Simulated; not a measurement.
Consider interstitial Na in 4H silicon carbide, charge state +1. Level of theory: PBE, PAW (plane waves to 420 eV).

72-site cell at the relaxed PBE lattice, the Γ point alone, smearing 0.01 eV, spin-restricted, no finite-size correction. Static, classical nuclei. The charge state is imposed; whether it is stable for some Fermi level was not computed. Sites that were not tried may lie lower.

Barriers: single points on a 2×2×2 k-point mesh shifted by half a step along c at the bands' geometries (they differ from the bands' own by up to 0.49 eV, and are uncertain by about as much).

The step: a direct jump of one Na atom. Atoms about the jump, Cartesian Å from the middle of the jump, before and after:

| atom | x0 | y0 | z0 | x1 | y1 | z1 |
|---|---|---|---|---|---|---|
| Na1 | 0.00 | 0.00 | 1.11 | 0.00 | 0.00 | -1.11 |
| C2 | -1.55 | -0.89 | -0.48 | -1.62 | -0.93 | -0.44 |
| C3 | 0.00 | 1.79 | -0.48 | 0.00 | 1.87 | -0.44 |
| C4 | 1.55 | -0.89 | -0.48 | 1.62 | -0.93 | -0.44 |
| Si5 | -1.68 | 0.97 | 0.07 | -1.64 | 0.95 | 0.25 |
| Si6 | 1.68 | 0.97 | 0.07 | 1.64 | 0.95 | 0.25 |
| Si7 | 0.00 | -1.93 | 0.07 | 0.00 | -1.89 | 0.25 |
| C8 | 0.00 | 0.00 | -2.99 | 0.00 | 0.00 | -3.10 |
| C9 | -1.59 | 0.92 | 2.09 | -1.56 | 0.90 | 2.12 |
| C10 | 1.59 | 0.92 | 2.09 | 1.56 | 0.90 | 2.12 |
| C11 | 0.00 | -1.84 | 2.09 | 0.00 | -1.80 | 2.12 |
| Si12 | -1.55 | -0.89 | -2.38 | -1.64 | -0.94 | -2.46 |
| Si13 | 0.00 | 1.79 | -2.38 | 0.00 | 1.89 | -2.46 |
| Si14 | 1.55 | -0.89 | -2.38 | 1.64 | -0.95 | -2.46 |
| Si15 | 0.00 | 1.85 | 2.75 | 0.00 | 1.80 | 2.70 |
| Si16 | -1.60 | -0.92 | 2.75 | -1.56 | -0.90 | 2.70 |
| Si17 | 1.60 | -0.92 | 2.75 | 1.56 | -0.90 | 2.70 |

Question: Where do these atoms stand at the saddle point, and how high is it?

Answer: 
```tsv
atom	x	y	z
Na1	0.00	0.00	-0.15
C2	-1.67	-0.97	-0.49
C3	0.00	1.93	-0.49
C4	1.68	-0.96	-0.49
Si5	-1.78	1.03	0.20
Si6	1.78	1.02	0.20
Si7	0.00	-2.05	0.20
C8	0.00	0.00	-2.94
C9	-1.56	0.90	2.07
C10	1.56	0.90	2.07
C11	0.00	-1.80	2.07
Si12	-1.58	-0.91	-2.38
Si13	0.00	1.82	-2.38
Si14	1.58	-0.91	-2.38
Si15	0.00	1.80	2.69
Si16	-1.56	-0.90	2.69
Si17	1.56	-0.90	2.69
```
It lies 3.35 eV above the start and 2.09 eV above the end. The saddle point's order was not checked, and it lies on a symmetry element of the cell, where a band can be held.
